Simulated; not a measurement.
# By hand: energy of the reaction between neutral defects in AlP (zinc blende, F-43m)

Subject: the energy of the reaction between neutral defects in AlP (zinc blende, F-43m). Reaction: 63 AlP (zinc blende) → cell A + cell B. Negative: the products are lower in energy.

A: a supercell of 64 sites of AlP (zinc blende, F-43m) with one empty P site amid 4 Al; an odd number of electrons; spin state with PBE: net moment 0.5 μB a cell.

B: a supercell of 64 sites of AlP (zinc blende, F-43m) with one empty Al site amid 4 P; an odd number of electrons; spin state with PBE: parallel moments, net moment 1.5 μB a cell.

Method: PAW, neutral cells at 0 K with nuclei at rest, on structures from PBE. The program runs with its PAW set soft_1. Other levels take these structures. The lattices are those relaxed with PBE, so at other levels the solids can be strained, which adds to the spread. Larger cells are relaxed from a start prepared with the learned potential CHGNet till forces fall under 0.03 eV/Å, which some starts already meet. A dispersion term (D3(BJ), or D4 for r2SCAN) was computed beside these levels and is taken off wherever the name lacks it. Space groups of crystals are read within 0.01 Å. Spin states are those reached from the starting moments, not proven ground states.

Total energies of the cells in eV, at zero smearing width. They compare only within one column; the weights balance every element.

```json
[
 {"cell": "A: AlP:V_P", "atoms": "63", "weight": "+1", "PBE": "-40662.21619", "PBE+D3(BJ)": "-40680.75188"},
 {"cell": "B: AlP:V_Al", "atoms": "63", "weight": "+1", "PBE": "-40879.56824", "PBE+D3(BJ)": "-40898.16745"},
 {"cell": "AlP (zinc blende)", "atoms": "64", "weight": "−63/32", "PBE": "-41422.23340", "PBE+D3(BJ)": "-41441.40599"}
]
```

PBE: (-40662.21619) + (-40879.56824) − 63/32 × (-41422.23340) = 8.238 eV.

PBE+D3(BJ): (-40680.75188) + (-40898.16745) − 63/32 × (-41441.40599) = 8.849 eV.

What follows from the PBE value: Per mole of the reaction as written, 8.238 eV × 96.485 = 794.8 kJ.
